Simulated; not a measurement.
Consider a (0001) superlattice of 13 layers of AlN and 5 of GaN (both in the wurtzite type), in-plane lattice that of AlN; the cell holds Al13N18Ga5. Offsets are the edge of GaN less that of AlN.

Values marked by level come from PBE (plane waves to 420 eV, PAW); r2SCAN (plane waves to 500 eV, PAW); HSE06 (plane waves to 420 eV, PAW). Geometries and values that name no level are of the first. Spin–orbit coupling is left out; PBE gaps are too small against experiment. Its k-point mesh 9×9×1, Fermi–Dirac width 0.01 eV. HSE06 ran on meshes of its own (9×9×4); its edges and gaps are taken over the mesh and over extra points off it, mostly where PBE has its edges.

Question: Predict its period, gap and band alignment.

Answer: The period is 45.93 Å, the in-plane lattice vector comes out as 3.130 Å and the strain of bulk GaN held on this lattice, in plane and along the normal is -2.73 %, then +1.25 %. The PBE gap of the superlattice over the mesh and listed points off it comes out as 2.09 eV and the slope of the mean potential energy in AlN comes out as +2.6 MV/cm × e. The slope of the mean potential energy in GaN comes out as -6.1 MV/cm × e and the r2SCAN gap of the superlattice over the mesh and listed points off it comes out as 2.49 eV. The valence offset, GaN less AlN (PBE) comes out as +0.62 eV. The conduction offset, GaN less AlN (PBE) comes out as -1.61 eV, the alignment (PBE) is type I (straddling) and the valence offset, GaN less AlN (HSE06 edges on the PBE line-up) is +0.70 eV. The conduction offset, GaN less AlN (HSE06 edges on the PBE line-up) comes out as -1.62 eV and the alignment (HSE06 edges on the PBE line-up) is type I (straddling).
